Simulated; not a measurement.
# As2Se3 (space group C2/m, No. 12)

```xyz
10
Lattice="6.6655 -1.8673 0.0000 6.6655 1.8673 0.0000 -0.8860 0.0000 9.2259" Properties=species:S:1:pos:R:3 pbc="T T T"
As     4.6185     0.0000     5.1166
As     7.8264     0.0000     4.1093
As     9.8922     0.0000     7.9393
As     2.5527     0.0000     1.2866
Se    12.2624     0.0000     6.5491
Se     0.1825     0.0000     2.6768
Se     2.3711     0.0000     6.0896
Se    10.0738     0.0000     3.1363
Se     7.4959     0.0000     8.9103
Se     4.9490     0.0000     0.3156
```

Calculations: PBEsol, PAW, 420 eV (no spin-orbit coupling). Settings: 9×9×4 k-points, 0.05 eV Fermi–Dirac smearing.

| Property | Value |
|---|---|
| Volume per atom | 22.97 Å³ |
| Density | 5.59 g/cm³ |
| Band gap | 0.55 eV, indirect, k = (0.111, 0.111, 1/4) in the run's primitive reciprocal basis → M₂ |
| Total energy | -5179.864 eV/atom (σ→0; compares only within this code and set-up) |

This C2/m structure isn't the ordinary orpiment-type phase of As2Se3 (P2₁/c), so its gap and density aren't those of the common material. No phonon test of stability was made.
